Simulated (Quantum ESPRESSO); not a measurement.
A self-consistent single point of the (001) slab of MoSi2 (cut from a parent of space group no. 139; 6 atoms in the cell) with Quantum ESPRESSO.

Method: PBE, PSlibrary PAW (PBE) pseudopotentials (plane waves; Quantum ESPRESSO).

```yaml
crystal:
  lattice:
    - [3.21000, 0.00000, 0.00000]
    - [0.00000, 3.21000, 0.00000]
    - [0.00000, 0.00000, 16.55470]
  atoms:
    - { symbol: Si, position: [0.50338, 0.49282, 0.29953] }
    - { symbol: Si, position: [0.96858, 0.99082, 0.38240] }
    - { symbol: Si, position: [0.00258, 0.99366, 0.54349] }
    - { symbol: Si, position: [0.50828, 0.49680, 0.61766] }
    - { symbol: Mo, position: [0.01665, 0.00870, 0.69876] }
    - { symbol: Mo, position: [0.50054, 0.51720, 0.46053] }
```

Reference input (self-consistent single point, DFT, PBE, plane waves, PSlibrary PAW (PBE) pseudopotentials): ecutwfc = 55 Ry; ecutrho = 330 Ry; occupations = smearing; smearing = marzari-vanderbilt; degauss = 0.019992 Ry; potentials = {Si: Si.pbe-n-kjpaw_psl.1.0.0.UPF, Mo: Mo.pbe-spn-kjpaw_psl.1.0.0.UPF}; K_POINTS = automatic 6 6 1 0 0 0; conv_thr = 1e-09 Ry; mixing_beta = 0.2. This run's input differs from it in these lines:

```diff
@@ -17,3 +17,3 @@
  smearing = 'marzari-vanderbilt',
- degauss = 0.019992,
+ degauss = 0.000734986,
 /
```

Output, abridged:

```
     Self-consistent Calculation

     iteration #  1     ecut=    55.00 Ry     beta= 0.20

---- Real-time Memory Report at c_bands before calling an iterative solver
           413 MiB given to the printing process from OS
           136 MiB allocation reported by mallinfo(arena+hblkhd)
------------------

     negative rho (up, down):  9.850E-05 0.000E+00

     total energy              =    -914.22323935 Ry
     estimated scf accuracy    <       1.57262360 Ry

     iteration #  2     ecut=    55.00 Ry     beta= 0.20

---- Real-time Memory Report at c_bands before calling an iterative solver
   [... lines left out ...]
           520 MiB given to the printing process from OS
           189 MiB allocation reported by mallinfo(arena+hblkhd)
------------------

     negative rho (up, down):  1.271E-04 0.000E+00

     total energy              =    -914.60818735 Ry
     estimated scf accuracy    <          3.7E-09 Ry

     iteration # 32     ecut=    55.00 Ry     beta= 0.20

---- Real-time Memory Report at c_bands before calling an iterative solver
           520 MiB given to the printing process from OS
           189 MiB allocation reported by mallinfo(arena+hblkhd)
------------------

     negative rho (up, down):  1.271E-04 0.000E+00
     End of self-consistent calculation

     the Fermi energy is     5.1251 ev

!    total energy              =    -914.60818735 Ry
     estimated scf accuracy    <          1.6E-10 Ry
     smearing contrib. (-TS)   =      -0.00003445 Ry
     internal energy E=F+TS    =    -914.60815290 Ry

      -> PAW hartree energy AE =     177.63972135 Ry
      -> PAW hartree energy PS =    -176.51121106 Ry
      -> PAW xc energy AE      =    -653.73113523 Ry
      -> PAW xc energy PS      =      55.54868906 Ry
      -> total E_H with PAW    =     523.49209116 Ry
      -> total E_XC with PAW   =    -661.82039222 Ry

     convergence has been achieved in  32 iterations

     negative rho (up, down):  1.271E-04 0.000E+00

     Forces acting on atoms (cartesian axes, Ry/au):

   [... lines left out ...]
     Total force =     0.100603     Total SCF correction =     0.000027
   [... lines left out ...]

     negative rho (up, down):  1.271E-04 0.000E+00
          total   stress  (Ry/bohr**3)                   (kbar)     P=      -37.19
  -0.00029168   0.00003170  -0.00006774          -42.91        4.66       -9.97
   0.00003170  -0.00028591  -0.00001963            4.66      -42.06       -2.89
  -0.00006774  -0.00001963  -0.00018084           -9.97       -2.89      -26.60

   JOB DONE.
```

The run converged in 32 iterations. Against the reference run the free energy drops by 1.0 meV/atom and the largest force goes from 1.557 to 1.586 eV/Å. The full log also holds: “c_bands:  1 eigenvalues not converged”.

The starting cell has typed, rounded lattice constants, without a prior relaxation at this level. The slab is cut from that crystal, and its faces are unrelaxed. Its atoms were displaced at random. Spin polarisation is off. The two faces of this cut differ, and no dipole correction was used. Forces in this geometry exceed 1 eV/Å.

Cost on one core of a shared machine: roughly 3 min.
